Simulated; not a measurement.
# Zone-centre phonon calculation of Cu₃Sn (Fm-3m, 4 atoms in the cell) at several settings

```
CELL_PARAMETERS angstrom
      0.00000     3.08303     3.08303
      3.08303     0.00000     3.08303
      3.08303     3.08303     0.00000
ATOMIC_POSITIONS crystal
  Cu 0.50000 0.50000 0.50000
  Cu 0.75000 0.75000 0.75000
  Cu 0.25000 0.25000 0.25000
  Sn 0.00000 0.00000 0.00000
```

Base: PBEsol, default PAW files made with PBE run with an electronic-structure code. Its settings: basis.ecutwfc = 30.9 Ry; kpoints.mp_grid.grid = 6 6 6; hamiltonian.xc = pbesol; hamiltonian.pseudopotentials = {kind: paw} (the program's default PAW files); scf.occupations.method = cold; scf.occupations.width = 0.0073 Ry. Starting volume 14.65 Å³ per atom.

Each line gives the change from the base single point and the result:

- kpoints.mp_grid.grid: 6 6 6 → 3 3 3; hamiltonian.xc: pbesol → lda; phonons.method: default → dfpt [DFT, LDA (PW92), plane waves, default PAW files made with PBE]: zone-centre frequencies (cm⁻¹; negative means imaginary) 0, 0, 0, 103, 103, 103, 113, 113, 113, 160, 160, 160.
- hamiltonian.xc: pbesol → lda; scf.convergence.dr2_threshold: default (1e-07 eV) → 0.0001 eV; phonons.method: default → dfpt [DFT, LDA (PW92), plane waves, default PAW files made with PBE]: zone-centre frequencies (cm⁻¹; negative means imaginary) 0, 0, 0, 80, 80, 80, 90, 90, 90, 155, 155, 155.

The starting cell comes from a database of computed structures (which also holds hypothetical and non-ambient phases and stackings), without a prior relaxation at this level. Spin polarisation is off. In the base run, with a pressure of about -6 GPa the cell is away from its equilibrium volume at this level.

Frequencies belong to this unrelaxed cell. The two phonon runs differ in both k-mesh and SCF threshold, so the shift between them is numerical and can't be put down to the threshold alone. A 3 × 3 × 3 mesh is coarse for a metal, and convergence with the mesh isn't shown here. As a metal, the crystal has no LO-TO splitting.

Left out of this page: 1 run of the series outside the window shown, repeating another row's setting, or not comparable.

Keys are those of the program.
